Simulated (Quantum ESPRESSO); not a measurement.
Quantum ESPRESSO 7.5, DFT, PBE, plane waves, PseudoDojo 0.5 standard norm-conserving PBE (local tails restored to the Coulomb form): WS2 sheet, 2x2, atoms displaced (W4S8), 12 atoms. Basis and mesh were picked for this test and aren't claimed converged.

| Item | Result |
|---|---|
| cell | 6.30, 6.30, 13.14 Å; 90, 90, 120° |
| distance to the nearest atom | 2.22 to 2.42 Å |
| task | scf |
| k mesh | 3×3×1 |
| ecutwfc | 74 Ry |
| ecutrho | 296 Ry |
| occupations | fixed |
| conv_thr | 1.2e-08 Ry |
| tprnfor | true |
| tstress | false |
| k-point pools (-nk) | 2 |
| diagonalization | david (default) |
| mixing_ndim | 8 (default) |
| k-points computed | 5 |
| bands | 52 |
| electrons | 104 |
| G-vectors of the density | 262311 |
| FFT grid | 72×72×135 |

Settings of this run: mixing_mode = TF, mixing_beta = 0.4; 8 ranks.

| SCF iteration | band solver's avg # of iterations (first pass) | estimated scf accuracy (Ry) |
|---|---|---|
| 1 | 2.0 | 0.38136528 |
| 2 | 1.2 | 0.17622957 |
| 3 | 4.0 | 0.13847559 |
| 4 | 6.6 | 1.47315349 |
| 5 | 6.0 | 0.04262220 |
| 6 | 4.6 | 0.01284541 |
| 7 | 6.0 | 0.01134581 |
| 8 | 4.6 | 0.03208689 |
| 9 | 1.6 | 0.02546952 |
| 10 | 6.8 | 0.01781958 |
| 11 | 1.8 | 0.01743512 |
| 12 | 2.0 | 0.01781701 |
| 13 | 8.0 | 0.02727117 |
| 14 | 1.0 | 0.02219625 |
| … | … | … |
| 19 | 8.0 | 0.02085055 |
| 20 | 6.0 | 0.00082502 |
| 21 | 5.8 | 0.00054865 |
| 22 | 8.0 | 0.00109689 |
| 23 | 5.4 | 0.00009617 |
| 24 | 6.0 | 0.00014118 |
| 25 | 4.4 | 0.00002208 |
| 26 | 2.2 | 0.00001775 |
| … | … | … |
| 30 | 2.0 | 0.00000094 |
| 31 | 5.0 | 0.00000025 |
| 32 | 5.2 | 0.00000022 |
| 33 | 2.0 | 0.00000032 |
| 34 | 2.0 | 0.00000012 |
| 35 | 5.2 | 0.00000002 |
| 36 | 6.2 | 0.00000010 |
| 37 | 6.2 | 5.8E-09 |

It converged after 37 SCF iterations.

Which change of one setting makes this cycle converge in far fewer steps?

One answer among several that fit: mixing_mode = plain (18 SCF iterations), all else kept. The other changes of this size gave: mixing_beta = 1 (29); mixing_beta = 0.7 (35); mixing_beta = 0.2 (57); mixing_beta = 0.1 (72). The first change moves the result by: energy equal as printed, forces (largest component) 0.17 meV/Å. Counts are of single runs.
